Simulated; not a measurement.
## CsSnI3: uniaxial strain ε_xx = +5.48 %

The parent structure is CsSnI$_{3}$ in the cubic perovskite structure (space group Pm-3m, No. 221; a = 6.271 Å). Axes: x, y, z lie along the cube axes.

Modification: uniaxial strain ε_xx = +5.48 %, all other strain components held at zero, atoms relaxed at fixed cell.

Method: plane-wave PAW DFT at the PBE level (unnamed code 420 eV), no spin-orbit coupling, earlier PAW set. Γ-centred 6×6×6 mesh, Fermi–Dirac width 0.05 eV.

| quantity | base | changed | shift |
|---|---|---|---|
| space group | Pm-3m (No. 221) | P4/mmm (No. 123) | – |
| shortest interatomic distance | 5.925 bohr | 5.925 bohr | 0.000 bohr |
| energy relative to the base (free energy F) | 0 meV/atom | +12 meV/atom | +12 meV/atom |
| pressure (mean of the normal stresses, compression positive) | 0.11 GPa | -0.55 GPa | -0.66 GPa |
| band gap | 0.45 eV | 0.45 eV | 0.00 eV |
| gap character | – | direct at A | – |
| electron mass | – | 0.050 mₑ along x, 0.69 mₑ across (at R) | – |
| hole mass | 0.048 mₑ (at R) | 0.080 mₑ along x, 0.065 mₑ across (at R) | – |
| stress (xx, yy, zz, yz, xz, xy; compression positive) | – | (-1.36, -0.15, -0.15, 0.00, 0.00, 0.00) GPa | – |

Final structure:

```xyz
5
Lattice="6.6149 0.0000 0.0000 0.0000 6.2712 0.0000 0.0000 0.0000 6.2712" Properties=species:S:1:pos:R:3 pbc="T T T"
Cs     0.0000     0.0000     0.0000
Sn     3.3074     3.1356     3.1356
I      0.0000     3.1356     3.1356
I      3.3074     3.1356     0.0000
I      3.3074     0.0000     3.1356
```

Spin-orbit coupling, missing from the scalar runs, can matter with I. Masses are band curvatures over ±0.01 Å⁻¹ around the edge. No phonon test of stability was made. Many cubic perovskites are stable only at high temperature; tilts and polar distortions were not tested. k-point labels follow each cell's own Brillouin zone.
